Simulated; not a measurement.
Structures of equal composition on the (000-1) surface of wurtzite AlN (N plane on top): 2x2 Si adatom at H3; 2x2 Si adatom at T4. The slabs share one bottom face, and each structure is named by its start. These are constructed structures in small cells; real faces may alloy, dewet or reconstruct in larger ones, and not all known structures of the face are among them. Slabs of about 13 Å with all that they carry, Fermi-Dirac smearing of 0.025 eV. Bottom of the slabs: H caps. Relaxed from the named starts with such symmetry as they have, on meshes of like density; energies extrapolated to zero smearing; no spin-orbit coupling, no U. Spin-polarised runs, if any, are marked in brackets, and their order is one that fits the cell; the others ran without spin. Where a second, spin-polarised start was run, the lower counts.

Host crystal: wurtzite AlN, with a band gap (PBE, scalar-relativistic without spin-orbit coupling).

All values below come from r2SCAN, at the PBE geometry (plane waves to 500 eV, PAW).

Question: Put the candidates in order of energy per 1x1 cell, lowest first, for r2SCAN, at the PBE geometry.

Answer: 2x2 Si adatom at H3 (0.000 eV [spin, 1.0 μB a cell], gap 0.85 eV on the mesh), 2x2 Si adatom at T4 (0.392 eV (3 N–Si bonds formed) [spin, 1.0 μB a cell], a narrow gap of 0.11 eV by band count)
